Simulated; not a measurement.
**How the band gap of AlSiCN (P3m1, No. 156; start mp-1227998) moves with the method**

No measured value is used here.

| level (code) | value (eV) |
|---|---|
| LDA | 3.29 (indirect) |
| PBEsol | [?] |
| HSE06 | 4.43 (indirect) |
| PBE0 | [?] |
| G0W0@PBEsol | 4.73 ± 0.0008 (indirect) |
| G0W0@PBEsol+SOC | 4.72 ± 0.0008 |

Q: What belongs in the gaps?

A: 
- PBEsol, value (eV): 3.27 (indirect)
- PBE0, value (eV): 5.16 (indirect)

Computed values are for a static lattice.  A ± on a computed value is a rough bar: the spread of its extrapolation, a floor set from checks against published values, or a statistical error. HSE06, PBE0: the gap is read on the k mesh or supercell of the run alone and can be too large. Values are at the PBEsol cell. Cutoffs and k meshes differ between the levels. The program's density-functional and Hartree–Fock values are scalar-relativistic unless marked +SOC, with PAW data made under PBE.

A start named mp-… is a Materials Project structure, which can be a computed phase never made.
